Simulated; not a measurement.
# TiAl3, point defects

Take a 28-atom supercell of TiAl₃ (space group I4/mmm, No. 139; a = 3.8162 Å, c = 8.5513 Å) at its relaxed geometry as the base.

One neutral defect a cell, atoms relaxed at fixed cell. Of the two inequivalent Al sites, the one substituted or emptied is 2b, in the mixed Ti–Al layers; the interstitial starts in such a layer too.

Method: Kohn–Sham DFT with the PBEsol functional, run with PAW and 420 eV plane waves, without spin-orbit coupling.

| variant | pressure | largest displacement of a host atom from its site in the perfect cell |
|---|---|---|
| perfect supercell | 0.0 GPa | – |
| B on a Al site | [?] | 0.23 Å |
| Ti interstitial (started 1.91 Å from the nearest host atom) | 6.9 GPa | [?] |
| Al vacancy | -0.6 GPa | [?] |

**Question.** Complete the table.

**Answer.** 
- B on a Al site, pressure: -2.4 GPa
- Ti interstitial (started 1.91 Å from the nearest host atom), largest displacement of a host atom from its site in the perfect cell: 0.93 Å
- Al vacancy, largest displacement of a host atom from its site in the perfect cell: 0.05 Å

The cell is small, so the values are those of an ordered compound at a high defect concentration; dilute-limit values will differ. All final runs are without spin polarisation.
